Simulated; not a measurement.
Substrate model: beta-cristobalite SiO2(100) with geminal silanols, 2x2 cell, lowest Si atoms H-capped and held; cell 10.3 x 10.3 Å; in-plane lattice constant set by hand; about 5 Å thick over the host's atoms, 20 atoms held. Computed with PBE-D3(BJ) (plane waves to 420 eV, PAW). Sampling: 1x1x1 k points. The slab states were run without spin polarisation. Results hold for this slab, coverage and mesh. All energies are electronic energies at 0 K, without vibrations. Each state was relaxed from one prepared geometry.

End state of this step: NH3 attacks the fragment of SiCl4 (once exchanged) and HCl forms. Atoms near the product:

```
atom    x (Å)   y (Å)   z (Å)
------  -----  ------  ------
Si(2)   5.237   0.382   5.729
O(16)   5.737   1.659   4.855
O(18)   4.958   4.256   4.834
O(36)   1.429  -0.037   6.595
H(37)   1.263  -0.589   7.374
O(40)   1.981   5.079   6.022
H(41)   2.179   4.394   6.691
O(44)   3.912   0.827   6.593
H(45)   3.021   0.389   6.476
O(46)   6.513   0.049   6.712
O(50)   5.215   5.523   7.135
Si(a0)  4.954   6.540   8.361
Cl(a1)  3.479   7.882   7.825
Cl(a3)  2.868   2.953   8.299
Cl(a4)  6.627   7.733   8.683
N(c0)   4.650   5.622   9.740
H(c1)   3.485   2.029   7.510
H(c2)   4.214   4.709   9.609
H(c3)   4.422   6.044  10.633
```

**Question.** What energy does it take to move HCl into the gas, one a cell, with the surface relaxed behind it, and what are its closest contacts before it leaves?

**Answer.** 0.64 eV. Its closest contacts to the rest of the cell: H(c1)...O(44) 1.57 Å, H(c1)...H(45) 1.99 Å, Cl(a3)...H(41) 2.27 Å.

The cristobalite slab is an idealised model of a hydroxylated silica surface, not a relaxed bulk phase.
